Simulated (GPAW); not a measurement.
A self-consistent single point of MgO (I4mm, 2 atoms in the cell) with GPAW.

Method: PBE, GPAW PAW datasets PBE (gpaw-data 1.0.1) (plane waves; GPAW).

```xyz
2
Lattice="0.0000 2.0987 2.0987 2.0987 0.0000 2.0987 2.0987 2.0987 0.0000" Properties=species:S:1:pos:R:3 pbc="T T T"
Mg     0.0000     0.0000     0.0500
O      2.0987     2.0987     2.0987
```

Reference input (self-consistent single point, DFT PBE, plane waves, GPAW PAW datasets PBE (gpaw-data 1.0.1)): mode = pw; ecut = 950 eV; xc = PBE; kpts = 5 5 5; mesh shift (steps) = 0 0 0; occupations.name = fermi-dirac; occupations.width = 0.02 eV; nbands = -8; convergence.density = 1e-05 e/electron; convergence.bands = -6; symmetry.symmorphic = false; symmetry.tolerance = 0.0005. This run's input differs from it in these lines:

```diff
@@ -14,3 +14,3 @@
             xc='PBE',
-            kpts=(5, 5, 5),
+            kpts={'size': (24, 24, 24), 'gamma': True},
             occupations=FermiDirac(0.02),
```

Output, abridged:

```
     iter     time        total  log10-change:
                         energy   eigst   dens
iter:   1 --:--:--   -13.494060   +1.10
iter:   2 --:--:--   -13.151612   +0.10  -1.03
iter:   3 --:--:--   -12.210452   -1.08  -1.08
iter:   4 --:--:--   -12.207551   -1.90  -1.40
iter:   5 --:--:--   -12.192548   -2.19  -1.61
iter:   6 --:--:--   -12.193371   -3.25  -2.50
iter:   7 --:--:--   -12.192191c  -4.30  -2.48
iter:   8 --:--:--   -12.191732c  -4.07  -2.76
iter:   9 --:--:--   -12.191608c  -4.48  -3.12
iter:  10 --:--:--   -12.191537c  -5.37  -3.30
iter:  11 --:--:--   -12.191537c  -7.25  -4.85
iter:  12 --:--:--   -12.191537c  -8.54c -4.88
iter:  13 --:--:--   -12.191537c  -9.14c -4.87
iter:  14 --:--:--   -12.191537c  -8.60c -4.74
iter:  15 --:--:--   -12.191537c  -9.36c -4.99
iter:  16 --:--:--   -12.191537c  -8.91c -5.02c
Converged after 16 iterations.

Dipole moment: (-0.000000, 0.000000, -0.402639) |e|*Ang

Energy contributions relative to reference atoms: (reference = -7490.497190)

Kinetic:        +13.247917
Potential:      -11.208299
External:        +0.000000
XC:             -14.423501
Entropy (-ST):   -0.000000
Local:           +0.192346
SIC:             +0.000000
--------------------------
Free energy:    -12.191537
Extrapolated:   -12.191537

Showing only first 2 kpts
 Kpt  Band  Eigenvalues  Occupancy
  0     6      4.98577    2.00000
  0     7      4.98577    2.00000
  0     8      9.85565    0.00000
  0     9     20.88366    0.00000

  1     6      4.95663    2.00000
  1     7      4.95773    2.00000
  1     8     10.01902    0.00000
  1     9     20.48181    0.00000

Fermi level: 5.53836

Gap: 4.870 eV
Transition (v -> c):
  (s=0, k=0, n=7, [0.00, 0.00, 0.00]) -> (s=0, k=0, n=8, [0.00, 0.00, 0.00])
No difference between direct/indirect transitions
Energy (eV): -12.191537

Forces in eV/Ang:
  0 Mg    0.00000    0.00000   -0.29833
  1 O     0.00000    0.00000    0.29869

Stress tensor:
    -0.041317     0.000000    -0.000000
     0.000000    -0.041317    -0.000000
    -0.000000    -0.000000    -0.047348
Stress (GPa, Voigt): [-6.6198 -6.6198 -7.5859 -0.     -0.      0.    ]
```

The run converged in 16 iterations. GPAW prints stress with tension positive. Against the reference run the free energy goes down by 1.0 meV/atom, the largest force hardly changes (0.298 to 0.299 eV/Å) and the gap on the mesh moves little (4.868 to 4.870 eV).

At such cutoffs GPAW's stress carries a finite-basis (Pulay) error, which enters relaxed cells too; its log prints stress with tension positive.

The starting cell has typed, rounded lattice constants, without a prior relaxation at this level. Its lattice was rescaled by up to half a per cent. One atom was moved a little off its site on purpose.

Cost on one core of a shared machine: roughly 10 min.
